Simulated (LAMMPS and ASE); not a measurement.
Interatomic potentials scored against PBE on 5 thermal frames of In (bct), 36 atoms, from DFT MD at 300 K and 4 GPa (started from the crystal; by its diffusion the run was solid). The cell, 3x3x2 repeats in 9.29 x 9.26 x 10.73 Å, is stretched along c and narrowed across it against the starting crystal (a = 3.25 Å, c = 4.95 Å).

Reference: DFT, PBE, plane waves, the unnamed code's default PAW set, run with the unnamed code on a 2x2x2 k-mesh shifted by half a step, whose own sampling error enters the misses (most for metals); rms force 0.30 eV/Å, static pressure 3.7 GPa, which carries the basis error of a finite cutoff. Potentials ran in LAMMPS and ASE. The MPtrj networks were trained on PBE and PBE+U, and their training set holds relaxations of crystals, many of these compositions among them. Potentials trained on another functional, or fitted to measurement, also carry the gap between that and the reference.

- CHGNet r2SCAN: CHGNet transfer-learned on r2SCAN data
- SevenNet-l3i5: SevenNet-l3i5, trained on MPtrj
- CHGNet 0.3.0: CHGNet 0.3.0, trained on MPtrj (PBE and PBE+U)
- fitted Lennard-Jones: Lennard-Jones 12-6 pair potential, with sigma and epsilon fitted to these very forces
- SNAP InP_JCPA2020.snap: classical MD, LAMMPS pair style snap, file InP_JCPA2020.snap (outside the ground it was made for)
- SevenNet-0: SevenNet-0, trained on MPtrj

Q: Which of these can stand in for the reference forces here, and which do worse than predicting no force at all?

A: Best of all: fitted Lennard-Jones, 35 % of the rms force. Best of those that run as cheap classical or fitted potentials: fitted Lennard-Jones, 35 %. Within 20 %: none. Worse than zero force: CHGNet r2SCAN, SNAP InP_JCPA2020.snap. All, as per cent of the rms force: fitted Lennard-Jones 35, SevenNet-l3i5 39, SevenNet-0 40, CHGNet 0.3.0 79, CHGNet r2SCAN 106, SNAP InP_JCPA2020.snap 305.
